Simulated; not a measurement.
The reference is ZnGeP₂ in the chalcopyrite structure (space group I-42d, No. 122; a = 5.447 Å, c = 10.730 Å).

Perturbation: hydrostatic tension (pressure −2 GPa).

Method: r2SCAN/PAW, spin-orbit coupling left out.

Base, band edges from the VBM (valence, conduction): M -1.42, 1.49; G -1.12, 1.93; R -1.12, 1.93; X -0.78, 1.55; Γ 0.00, 1.63; S₀ -0.88, 1.66; S -0.88, 1.66; N -1.00, 2.69; P -1.15, 2.16 eV.

Question: Give the band edges at the high-symmetry points of the new zone, measured from its valence-band maximum.

Answer: 
| point | valence edge (eV) | conduction edge (eV) |
|---|---|---|
| Γ | 0.00 | 1.67 |
| X | -0.75 | 1.48 |
| P | -1.11 | 2.09 |
| N | -0.96 | 2.61 |
| M | -1.35 | 1.51 |
| S | -0.84 | 1.68 |
| S₀ | -0.84 | 1.68 |
| R | -1.09 | 1.85 |
| G | -1.09 | 1.85 |

The gap is 1.46 eV, indirect, Γ → M–S (33 % along).

Load acts through the strain it causes; cell and atoms are relaxed under it. Gaps are Kohn–Sham eigenvalue differences; semilocal functionals usually give less than the measured gap. No phonon test of stability was made.
